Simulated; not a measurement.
Lattice thermal conductivity of fcc (Cu type) Al

Method: the phonon Boltzmann equation with three-phonon and isotope scattering; DFT at the PBEsol level; third-order constants from a 64-atom supercell out to 5.3 Å, harmonic mesh 8×8×8, k mesh 16×16×16, scattering mesh 21×21×21. Unless called populations, κ holds the coherence term between modes besides the Boltzmann populations. This is the lattice part alone, without phonon-electron scattering, which would lower it where carriers are present.

| T (K) | κ (W/m/K) | κ, relaxation time | coherences (mean) |
|---|---|---|---|
| 100 | 54 | 41 | 0.019 |
| 150 | 36 | 28 | 0.038 |
| 200 | 28 | 21 | 0.050 |
| 250 | 23 | 18 | 0.059 |
| 300 | 19 | 15 | 0.066 |
| 400 | 15 | 11 | 0.077 |
| 500 | 12 | 9.1 | 0.086 |
| 600 | 9.9 | 7.6 | 0.095 |

```yaml
highest_phonon_frequency: 10.0 THz
exponent n of κ ∝ T⁻ⁿ above 300 K: 0.96
```

Four-phonon, boundary and defect scattering are left out; adding them would lower the computed value.

No phase change or melting is allowed for: the numbers belong to this structure as given.

The PAW data sets were generated under PBE and serve the other functionals too.
